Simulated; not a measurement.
Band offset of GaAs/Ga0.125In0.875P (001) on GaAs by the potential line-up, from a (001) superlattice of 6 double layers of GaAs and 6 of Ga0.125In0.875P (both in the zinc blende type), in-plane lattice that of GaAs; the cell holds Ga27As24In21P24 (the alloy is one fixed pattern in a 16-atom cell, repeated, and so ordered). Offsets are the edge of Ga0.125In0.875P less that of GaAs.

Methods: PBE (plane waves to 420 eV, PAW); HSE06 (plane waves to 420 eV, PAW). Geometries and values that name no level are of the first. No spin–orbit coupling; PBE gaps are too small against experiment, and so is the HSE06 gap of GaAs here, as the PBE lattice is too large. Its k-point mesh 4×4×1, Fermi–Dirac width 0.01 eV. HSE06 ran on meshes of its own (5×5×4, 2×2×3); its edges and gaps are taken over the mesh and over extra points off it, mostly where PBE has its edges.

```tsv
quantity (eV)	GaAs	Ga0.125In0.875P
valence edge over the bulk's mean potential (HSE06)	1.198	3.172
conduction edge over the same (HSE06)	2.193	4.536
```

In the superlattice the mean electrostatic potential energy in Ga0.125In0.875P lies -2.164 eV against that in GaAs (PBE).

Task: Work out the offsets and the type of alignment.

Result: Valence: 3.172 − (1.198) + (-2.164) = -0.190 eV. Conduction: 4.536 − (2.193) + (-2.164) = +0.179 eV. The junction is type I (straddling) at this level; the conduction offset is smaller than the miss in the gap of GaAs, so the type isn't certain for the real junction.
